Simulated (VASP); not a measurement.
ZnSe: transverse stress against strain

ZnSe (zinc blende, F-43m, 22.361 Å³/atom and stress up to 0.20 GPa in the relaxed cell, cube axes along x, y and z) under an equal strain ε along x and y, with z held. PBEsol in VASP (plane waves, PAW), 480 eV, 10×10×10 Γ-centred mesh, Gaussian smearing 0.05 eV; ions are relaxed, or left where forces stay under 0.02 eV/Å, within the symmetry of each cell. Stress is positive for a compressed cell.

Here s stands for strain and y for stress zz.

```csv
strain (%),stress zz (GPa)
-3.00,?
-1.50,1.98
-1.00,1.35
-0.50,0.76
0.00,0.20
0.50,-0.32
1.00,-0.82
1.50,-1.28
```

Q: Fit y against s with a straight line, and predict the withheld value at s = -3.00.

A: Means: s 0, y 0.267. About the means, the sum of products is -7.6000 and the sum of squares of s is 7.0000; the slope is their ratio. Least squares gives y = 0.267 - 1.0857·s. Residuals (row less fit): 0.084, -0.003, -0.050, -0.067, -0.044, -0.001, 0.082; standard error 0.067 (degrees of freedom: 5). The slope gives the elastic constant 2C12 = 109 ± 3 GPa (± standard error of the fit, which holds the terms cut off). At the withheld row, y = 0.267 - 1.0857 × (-3.0) = 3.524 GPa. The calculation gives 4.07 GPa, 0.546 GPa above the prediction (10.2 % of the range of y in the table). The row lies outside the fitted rows, so this is an extrapolation. From the scatter of the fitted rows alone, a prediction at this place has a standard error of 0.105 GPa, so the miss is 5.2 times that.

A polynomial of degree 2 through the 12 other runs of the series gives 4.04 there, so most of the miss is curvature that the fit leaves out. Rows are the converged runs of the series near zero and its far end, less any whose ions stayed unrelaxed beside relaxed ones; series whose fitted rows scatter by over a few per cent of the range, as at a crossing or softening among them, aren't shown in this form. Most that stay on the fit to the last digits aren't either.
